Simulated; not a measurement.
Functionals compared on SiH3 on the 1x1 (110) surface of bcc Mo, one in a 2x2 cell, started at the site 'bridge Mo-Mo (span 2.7 Å)', in the program (plane waves, PAW). The structure was relaxed with PBE; the other rows are single points on it, each with its references at the same level. Cutoff 420 eV (500 eV for r2SCAN).

Set-up: 20 atoms, 6.5 Å thick at the start under the adsorbate (thin: gaps and levels are the slab's own); mesh 6x6x1; 0.1 eV smearing; dipole correction on; 8 atoms held, the rest relaxed; no symmetry held; no spin, no spin-orbit, no U, no dispersion correction. At the end it is bonded to 3 Mo. The relaxation moved atoms by up to 2.5 Å and lowered the energy by 1.47 eV, so the adsorbate is far from its starting geometry and may no longer be an intact SiH3. In PBE it is, or lies within 0.03 eV of, the lowest of the starts that converged. These notes are the PBE run's. Adsorption energies are against SiH4(g) − ½ H2(g). A negative adsorption energy means that the adsorbate is more stable on the surface than in its reference.

```
functional  adsorption energy (eV)  work function of the top face (eV)  change of the work function (eV)           rough cost of the single point
----------  ----------------------  ----------------------------------  --------------------------------  ---------------------------------------
PBE                          -2.07                                4.36                             -0.23                                        –
RPBE                             ?                                   ?                                 ?  about 100 core-seconds (a rough figure)
r2SCAN                       -2.26                                4.41                             -0.23                   roughly 4 core-minutes
```

Task: Fill in the missing entries.

Result: 
- RPBE, adsorption energy (eV): -1.69
- RPBE, work function of the top face (eV): 4.29
- RPBE, change of the work function (eV): -0.15

The program is a quantum-chemistry and plane-wave code.
